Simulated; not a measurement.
La on the 1x1 (111) surface of fcc Al, one in a 3x3 cell, energies for each (63.7 Å²). Energies are against an atom of fcc La, without zero-point or thermal terms; each row is named by its start.

Method: PBE (plane waves to 420 eV, PAW).

Slab: 37 atoms, 7.0 Å thick at the start under the adsorbate (thin: gaps and levels are the slab's own); k 4x4x1, smearing 0.1 eV, dipole-corrected; 18 atoms held, the rest relaxed; each run with such symmetry as its start has; no spin, no spin-orbit, no U, no dispersion correction.

A negative adsorption energy means that the adsorbate is more stable on the surface than in its reference. Heights count from the host atoms within 0.3 Å of the top one.

```tsv
starting site	E_ads (eV)	height (Å)	nearest host atom (Å)	bonded to	Δ work function (eV)	lateral drift (Å)
top Al	0.04	1.98	Al 2.74	7 Al	-1.58	0.0
hollow Al-Al-Al over Al at depth 2.3 Å	0.24	2.17	Al 2.95	3 Al	-1.66	0.0
hollow Al-Al-Al over Al at depth 4.6 Å	0.34	2.19	Al 2.96	3 Al	-1.62	0.0
```
